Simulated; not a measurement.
# RuO2: pressure series

Take RuO₂ in the rutile structure (space group P4_2/mnm, No. 136; a = 4.523 Å, c = 3.119 Å) as the base.

Cell and atoms are relaxed at each pressure.

Levels (PAW): PBE (420 eV, without spin-orbit coupling); PBEsol (420 eV, no spin-orbit coupling).

The base cell above is that of PBE; each level relaxes its own structures.

```csv
case,"lattice parameter a, PBE","lattice parameter a, PBEsol"
pressure −2 GPa,453.8 pm,448.0 pm
pressure −1 GPa,453.1 pm,447.3 pm
pressure 3 GPa,450.2 pm,?
pressure 7 GPa,447.5 pm,442.2 pm
pressure 15 GPa,442.7 pm,?
pressure 30 GPa,434.8 pm,?
pressure 50 GPa,426.2 pm,422.2 pm
pressure 75 GPa,417.2 pm,?
pressure 100 GPa,409.6 pm,406.3 pm
```

Question: Complete the table.

Answer: 
- pressure 3 GPa, lattice parameter a, PBEsol: 444.7 pm
- pressure 15 GPa, lattice parameter a, PBEsol: 437.7 pm
- pressure 30 GPa, lattice parameter a, PBEsol: 430.4 pm
- pressure 75 GPa, lattice parameter a, PBEsol: 413.6 pm

PBE lies above PBEsol in every row, by 3.2 pm to 5.9 pm. They put the cases in the same order.

Load acts through the strain it causes; cell and atoms are relaxed under it. Stability against distortions was not tested. Competing high-pressure phases were not computed. No Hubbard U is applied, and correlation can decide whether such a compound is a metal. All final runs are without spin polarisation.
